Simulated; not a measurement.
```yaml
crystal:
  lattice:
    - [5.73320, 0.00000, 0.00000]
    - [0.00000, 5.73320, 0.00000]
    - [0.00000, 0.00000, 56.35527]
  atoms:
    - { symbol: Cs, position: [0.00000, 0.00000, 0.00499] }
    - { symbol: Cl, position: [0.50000, 0.50000, 0.99813] }
    - { symbol: Pb, position: [0.50000, 0.50000, 0.05332] }
    - { symbol: Cl, position: [0.50000, 0.00000, 0.04815] }
    - { symbol: Cl, position: [0.00000, 0.50000, 0.04815] }
    - { symbol: Cs, position: [0.00000, 0.00000, 0.11016] }
    - { symbol: Cl, position: [0.50000, 0.50000, 0.10188] }
    - { symbol: Pb, position: [0.50000, 0.50000, 0.15618] }
    - { symbol: Cl, position: [0.50000, 0.00000, 0.15118] }
    - { symbol: Cl, position: [0.00000, 0.50000, 0.15118] }
    - { symbol: Cs, position: [0.00000, 0.00000, 0.21365] }
    - { symbol: Cl, position: [0.50000, 0.50000, 0.20510] }
    - { symbol: Pb, position: [0.50000, 0.50000, 0.25906] }
    - { symbol: Cl, position: [0.50000, 0.00000, 0.25377] }
    - { symbol: Cl, position: [0.00000, 0.50000, 0.25377] }
    - { symbol: Cs, position: [0.00000, 0.00000, 0.32101] }
    - { symbol: I, position: [0.50000, 0.50000, 0.31485] }
    - { symbol: Ge, position: [0.50000, 0.50000, 0.38239] }
    - { symbol: I, position: [0.50000, 0.00000, 0.37329] }
    - { symbol: I, position: [0.00000, 0.50000, 0.37329] }
    - { symbol: Cs, position: [0.00000, 0.00000, 0.43267] }
    - { symbol: I, position: [0.50000, 0.50000, 0.43177] }
    - { symbol: Ge, position: [0.50000, 0.50000, 0.49713] }
    - { symbol: I, position: [0.50000, 0.00000, 0.48779] }
    - { symbol: I, position: [0.00000, 0.50000, 0.48779] }
    - { symbol: Cs, position: [0.00000, 0.00000, 0.54704] }
    - { symbol: I, position: [0.50000, 0.50000, 0.54645] }
    - { symbol: Ge, position: [0.50000, 0.50000, 0.61200] }
    - { symbol: I, position: [0.50000, 0.00000, 0.60260] }
    - { symbol: I, position: [0.00000, 0.50000, 0.60260] }
    - { symbol: Cs, position: [0.00000, 0.00000, 0.66162] }
    - { symbol: I, position: [0.50000, 0.50000, 0.66133] }
    - { symbol: Ge, position: [0.50000, 0.50000, 0.72663] }
    - { symbol: I, position: [0.50000, 0.00000, 0.71715] }
    - { symbol: I, position: [0.00000, 0.50000, 0.71715] }
    - { symbol: Cs, position: [0.00000, 0.00000, 0.77623] }
    - { symbol: I, position: [0.50000, 0.50000, 0.77591] }
    - { symbol: Ge, position: [0.50000, 0.50000, 0.84153] }
    - { symbol: I, position: [0.50000, 0.00000, 0.83210] }
    - { symbol: I, position: [0.00000, 0.50000, 0.83210] }
    - { symbol: Cs, position: [0.00000, 0.00000, 0.89141] }
    - { symbol: I, position: [0.50000, 0.50000, 0.89084] }
    - { symbol: Ge, position: [0.50000, 0.50000, 0.95529] }
    - { symbol: I, position: [0.50000, 0.00000, 0.94685] }
    - { symbol: I, position: [0.00000, 0.50000, 0.94685] }
```

Computed with PBE (plane waves to 420 eV, PAW). Scalar-relativistic, without spin–orbit coupling; with elements this heavy it can move edges by tenths of an eV. Its k-point mesh 4×4×1, Fermi–Dirac width 0.01 eV.

### Question
This cell holds two materials in layers. Name them, and give its gap.

### Answer
A (001) superlattice of 3 unit cells of CsPbCl3 and 6 of CsGeI3 (both in the cubic perovskite type), in-plane lattice that of CsPbCl3; the cell holds Cs9Cl9Pb3I18Ge6 (CsPbCl3 and CsGeI3 held in this type, which need not be the stable form; untilted, as the cell's symmetry holds it, where a distortion can lie lower; ending in P4mm with a mean c/a of 1.09, so no longer cubic: Ge has moved off centre along the normal, which makes the CsGeI3 layers polar and stretches them well beyond the normal strain listed for the bulk).
| Item | Value |
|---|---|
| strain of bulk CsGeI3 held on this lattice, in plane and along the normal | -4.26 %, then +1.72 % |
| PBE gap of the superlattice over the mesh and listed points off it | 0.81 eV |
